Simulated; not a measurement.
Consider a 32-atom cell of (Zn,Sn)N started in the wurtzite structure, site fractions Zn 0.500, Sn 0.500, short-range order 0.00 among the nearest mixed sites of the first mixed sublattice (0 is random, a negative value favours unlike neighbours), space group P1 at the end. Its start:

```yaml
crystal:
  lattice:
    - [6.84336, -0.00192, 0.00039]
    - [-3.42334, 5.92825, -0.00090]
    - [0.00064, -0.00131, 11.04288]
  atoms:
    - { symbol: Sn, position: [0.16892, 0.32634, 0.00921] }
    - { symbol: Sn, position: [0.17566, 0.33264, 0.48648] }
    - { symbol: Sn, position: [0.16493, 0.84036, 0.01148] }
    - { symbol: Zn, position: [0.16165, 0.83529, 0.48452] }
    - { symbol: Zn, position: [0.65828, 0.33403, 0.01165] }
    - { symbol: Zn, position: [0.66264, 0.34010, 0.48671] }
    - { symbol: Sn, position: [0.67200, 0.83362, 0.00835] }
    - { symbol: Zn, position: [0.66497, 0.82074, 0.48178] }
    - { symbol: Zn, position: [0.34197, 0.16242, 0.25671] }
    - { symbol: Zn, position: [0.33756, 0.16574, 0.74662] }
    - { symbol: Zn, position: [0.32829, 0.67349, 0.26234] }
    - { symbol: Sn, position: [0.32794, 0.66990, 0.73492] }
    - { symbol: Sn, position: [0.82710, 0.17172, 0.25344] }
    - { symbol: Sn, position: [0.83110, 0.17155, 0.74299] }
    - { symbol: Zn, position: [0.83668, 0.65944, 0.26537] }
    - { symbol: Sn, position: [0.83748, 0.66130, 0.73505] }
    - { symbol: N, position: [0.16840, 0.33634, 0.19286] }
    - { symbol: N, position: [0.16824, 0.32992, 0.68874] }
    - { symbol: N, position: [0.16633, 0.83067, 0.19237] }
    - { symbol: N, position: [0.17131, 0.84403, 0.68717] }
    - { symbol: N, position: [0.66713, 0.33691, 0.18841] }
    - { symbol: N, position: [0.65885, 0.32780, 0.68692] }
    - { symbol: N, position: [0.66480, 0.83089, 0.19148] }
    - { symbol: N, position: [0.66794, 0.83480, 0.68919] }
    - { symbol: N, position: [0.33673, 0.16171, 0.43847] }
    - { symbol: N, position: [0.33248, 0.16690, 0.93560] }
    - { symbol: N, position: [0.33443, 0.67058, 0.44659] }
    - { symbol: N, position: [0.33385, 0.66637, 0.93336] }
    - { symbol: N, position: [0.83132, 0.16382, 0.44320] }
    - { symbol: N, position: [0.83370, 0.16694, 0.93575] }
    - { symbol: N, position: [0.83411, 0.66559, 0.44890] }
    - { symbol: N, position: [0.83320, 0.66805, 0.93134] }
```

These are PBE (plane waves to 420 eV, PAW) values and carry that method's errors. Spin–orbit coupling is left out. Its k-point mesh 4×4×2, Fermi–Dirac width 0.01 eV.

Predict the alloy's volume, bond lengths and gap.

The volume per atom is 14.05 Å³, the N–Sn bonds (within 1.22 times the sum of covalent radii) comes out as 2.109 Å on average, from 2.016 to 2.241 (32) and the N–Zn bonds (within 1.22 times the sum of covalent radii) comes out as 2.084 Å on average, from 1.949 to 2.334 (32). The PBE gap over the mesh and listed points off it is closed or nearly so.
